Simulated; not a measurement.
The reference is HgS in the zinc blende structure (space group F-43m, No. 216).

```yaml
crystal:
  lattice:
    - [0.00000, 2.90597, 2.90597]
    - [2.90597, 0.00000, 2.90597]
    - [2.90597, 2.90597, 0.00000]
  atoms:
    - { symbol: Hg, position: [0.00000, 0.00000, 0.00000] }
    - { symbol: S, position: [0.25000, 0.25000, 0.25000] }
```

Cartesian axes are those of the cell as printed.

All numbers come from LDA, PAW, 420 eV (spin-orbit coupling left out).

For the base:

| Quantity | Result |
|---|---|
| Volume per atom | 24.54 Å³ |
| Pressure | 0.0 GPa |

It is then changed as follows: biaxial strain +0.50 %, plane normal [001], relaxed out of plane (Cartesian); in-plane vectors clamped, the third vector and the atoms free.

Q: Estimate the effect on the volume per atom, energy relative to the base and pressure.

A: The volume per atom grows by 0.05 Å³, from 24.54 Å³ to 24.59 Å³; the energy hardly moves; the pressure (mean of the normal stresses, compression positive) falls slightly, from 0.0 GPa to -0.1 GPa, as the clamped plane is under tension.

With Hg present, leaving out spin-orbit coupling can change the band edges. No phonon test of stability was made. The final runs are not spin-polarised.
